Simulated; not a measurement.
Start of a relaxation of (GaSb)9/(InAs)3 zinc blende (111) superlattice on InP:

```xyz
24
Lattice="4.2144 0.0000 0.0000 -2.1072 3.6497 0.0000 0.0000 0.0000 44.2660" Properties=species:S:1:pos:R:3 pbc="T T T"
Ga     0.0000     0.0000     0.0000
Sb     0.0000     0.0000     2.7721
Ga     0.0000     2.4332     3.6962
Sb     0.0000     2.4332     6.4683
Ga     2.1072     1.2166     7.3924
Sb     2.1072     1.2166    10.1645
Ga     0.0000     0.0000    11.0886
Sb     0.0000     0.0000    13.8607
Ga     0.0000     2.4332    14.7848
Sb     0.0000     2.4332    17.5569
Ga     2.1072     1.2166    18.4810
Sb     2.1072     1.2166    21.2531
Ga     0.0000     0.0000    22.1772
Sb     0.0000     0.0000    24.9493
Ga     0.0000     2.4332    25.8734
Sb     0.0000     2.4332    28.6455
Ga     2.1072     1.2166    29.5696
Sb     2.1072     1.2166    32.3417
In     0.0000     0.0000    33.2621
As     0.0000     0.0000    36.0121
In     0.0000     2.4332    36.9288
As     0.0000     2.4332    39.6789
In     2.1072     1.2166    40.5956
As     2.1072     1.2166    43.3456
```

The numbers are results of PBE (plane waves to 420 eV, PAW), not measurements. Scalar-relativistic, without spin–orbit coupling. Its k-point mesh 9×9×1, Fermi–Dirac width 0.01 eV.

Held fixed: cell quantities a, b, angles; free forces relaxed under 0.02 eV/Å.

Problem. What does it relax into, and how much energy is released?

Solution. The energy falls by 0.587 eV, and the end has space group P3m1, which the start had and the run cannot lower.

```xyz
24
Lattice="4.2144 0.0000 0.0000 -2.1072 3.6497 0.0000 0.0000 0.0000 43.9256" Properties=species:S:1:pos:R:3 pbc="T T T"
Ga     0.0000     0.0000     0.0169
Sb     0.0000     0.0000     2.7111
Ga     0.0000     2.4332     3.6860
Sb     0.0000     2.4332     6.3639
Ga     2.1072     1.2166     7.3394
Sb     2.1072     1.2166    10.0177
Ga     0.0000     0.0000    10.9942
Sb     0.0000     0.0000    13.6727
Ga     0.0000     2.4332    14.6492
Sb     0.0000     2.4332    17.3279
Ga     2.1072     1.2166    18.3043
Sb     2.1072     1.2166    20.9834
Ga     0.0000     0.0000    21.9599
Sb     0.0000     0.0000    24.6396
Ga     0.0000     2.4332    25.6175
Sb     0.0000     2.4332    28.2981
Ga     2.1072     1.2166    29.2753
Sb     2.1072     1.2166    31.9392
In     0.0000     0.0000    33.2127
As     0.0000     0.0000    35.8562
In     0.0000     2.4332    36.8457
As     0.0000     2.4332    39.5074
In     2.1072     1.2166    40.4974
As     2.1072     1.2166    43.1774
```
